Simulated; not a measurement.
Consider HgSe in the zinc blende structure (space group F-43m, No. 216; a = 6.133 Å).

The other end (x = 1) is CdSe in the zinc blende structure (space group F-43m, No. 216): 28.12 Å³/atom, gap 0.48 eV.

Computed with DFT with PBEsol, PAW potentials and a 420 eV plane-wave cutoff, no SOC.

Now apply this change: Cd replaces 75.0 % of the Hg, ordered in a cell of 8 atoms (starting symmetry Pmm2) and fully relaxed.

Starting cell:

```yaml
crystal:
  lattice:
    - [0.00000, -3.04737, -3.04737]
    - [-6.09475, 0.00000, 0.00000]
    - [0.00000, 6.09475, -6.09475]
  atoms:
    - { symbol: Se, position: [0.50000, 0.75000, 0.00000] }
    - { symbol: Se, position: [0.00000, 0.25000, 0.75000] }
    - { symbol: Se, position: [0.50000, 0.75000, 0.50000] }
    - { symbol: Se, position: [0.00000, 0.25000, 0.25000] }
    - { symbol: Cd, position: [0.00000, 0.00000, 0.00000] }
    - { symbol: Cd, position: [0.50000, 0.50000, 0.75000] }
    - { symbol: Cd, position: [0.00000, 0.00000, 0.50000] }
    - { symbol: Hg, position: [0.50000, 0.50000, 0.25000] }
```

Task: How does this affect the mean first-shell distances?

Result: The mean first-shell distances amounts to Hg–Se 2.653 Å (end compound 2.656 Å), Cd–Se 2.634 Å (end compound 2.633 Å).

Task: What does the calculation give for the deviation of the volume from the linear after the change?

Result: The deviation of the volume from the linear (Vegard-type) interpolation amounts to 0.0 %.

These are small ordered cells, not random alloys; other orderings at the same x differ. With Hg present, leaving out spin-orbit coupling can change the band edges. Stability against distortions was not tested. All final runs are without spin polarisation.
